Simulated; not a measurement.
The parent structure is MgSe in the rock salt structure (space group Fm-3m, No. 225; a = 5.508 Å). Axes: x, y, z lie along the cube axes.

The values are results of PBE, PAW, 420 eV (spin-orbit coupling left out), not measurements.

Now apply this change: the cell is compressed by 0.50 % along z with no lateral relaxation; the atoms relax in the strained cell.

**Question.** Predict the stress tensor and what it implies for the stiffness.

**Answer.** Stress of the strained cell less that of the base (GPa, compression positive):
```
   0.17    0.00    0.00
   0.00    0.17    0.00
   0.00    0.00    0.59
```

Then −Δσ_ii/ε with ε = -0.0050 gives relaxed-ion elastic constants: C33 ≈ 118 GPa.

Stability against distortions was not tested.
